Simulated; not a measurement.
Surface energy of the (101) surface of TaP in its 1x1 cell (cut with top plane P, bottom plane P), outermost plane spacing 0.53 Å in the ideal cut, worked from total energies, which count from the potentials' own zero.

The numbers are results of PBE (plane waves to 420 eV, PAW), not measurements.

Set-up: 16 atoms, P8Ta8, 12.0 Å thick at the start; mesh 12x7x1; 0.1 eV smearing; dipole correction on; all atoms relaxed; held to the part of the start's symmetry that mesh and held atoms allow; no spin, no spin-orbit, no U.

```csv
quantity,value
"slab, P8Ta8",-85512.4446 eV
"bulk cell, P2Ta2, on the slab's in-plane mesh",-21379.7066 eV
area of one face,19.830 Å²
```

Problem. What surface energy follows, as the mean over the slab's two faces?

Solution. the slab holds N = 4 bulk cells, so E(slab) − N·E(bulk) = 6.382 eV. Divided by 2A = 39.66 Å² this is 160.9 meV/Å², and with 1 eV/Å² = 16.02 J/m², γ = 2.58 J/m².
